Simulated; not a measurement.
Response to strain in LiCl

Take LiCl in the rock salt structure (space group Fm-3m, No. 225) as the base.

```xyz
2
Lattice="0.0000 2.5321 2.5321 2.5321 0.0000 2.5321 2.5321 2.5321 0.0000" Properties=species:S:1:pos:R:3 pbc="T T T"
Li     0.0000     0.0000     0.0000
Cl     2.5321     2.5321     2.5321
```

Cartesian axes are those of the cell as printed.

Strains are applied to the cell and any free atomic positions relax; under biaxial strain the out-of-plane vector relaxes too.

Method: PBEsol (plane waves to 420 eV, PAW, without spin-orbit coupling).

Notes on the quantities. energy relative to the base: free energy F.

| biaxial strain, plane normal [001], relaxed out of plane (%) | energy relative to the base (meV/atom) |
|---|---|
| 0 | 0.0 |
| 0.5 | 0.2 |
| 1 | 0.7 |
| 1.5 | 1.5 |
| 2 | 2.6 |
| 2.5 | ? |
| 3 | 5.6 |

Fit ΔE = Aε² + Bε³ (ε in %) to the rows shown and predict the withheld row.

Least squares on the printed values gives A = 0.714 and B = -0.031 meV/atom (largest residual 0.0 meV/atom); this predicts 4.0 meV/atom, and the run gives 4.0 meV/atom, in agreement.

No phonon test of stability was made.

The program is a quantum-chemistry and plane-wave code.
